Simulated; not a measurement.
```yaml
crystal:
  lattice:
    - [3.77091, 0.00000, 0.00000]
    - [-1.88546, 3.26571, 0.00000]
    - [0.00000, 0.00000, 38.60000]
  atoms:
    - { symbol: Se, position: [0.66667, 0.33333, 0.21742] }
    - { symbol: Ga, position: [0.33333, 0.66667, 0.24799] }
    - { symbol: Ga, position: [0.33333, 0.66667, 0.31130] }
    - { symbol: Se, position: [0.66667, 0.33333, 0.34183] }
    - { symbol: Se, position: [0.66667, 0.33333, 0.43787] }
    - { symbol: Ga, position: [0.00000, 0.00000, 0.46838] }
    - { symbol: Ga, position: [0.00000, 0.00000, 0.53162] }
    - { symbol: Se, position: [0.66667, 0.33333, 0.56212] }
    - { symbol: Se, position: [0.66667, 0.33333, 0.65818] }
    - { symbol: Ga, position: [0.33333, 0.66667, 0.68870] }
    - { symbol: Ga, position: [0.33333, 0.66667, 0.75201] }
    - { symbol: Se, position: [0.66667, 0.33333, 0.78258] }
```

These are PBE+D3(BJ) (plane waves to 420 eV, PAW) values and carry that method's errors. Spin–orbit coupling is left out; PBE gaps are too small against experiment. Its k-point mesh 9×9×1, Fermi–Dirac width 0.01 eV. A dipole correction is on.

Q: Name the layers and their stacking, and give its gap.

A: 3 layers of GaSe, started at antiparallel, shifted by (1/3,2/3) (facing Se atop Se, which symmetry holds and which is mostly a maximum against sliding).
| Quantity | Value |
|---|---|
| step of the vacuum level across the stack (top less bottom) | 0.00 eV |
| PBE gap over the mesh and listed points off it | 1.44 eV, indirect (lowest direct gap 1.48 eV) |
| valence and conduction edges under the vacuum level of the lower face | 5.42 and 3.98 eV |
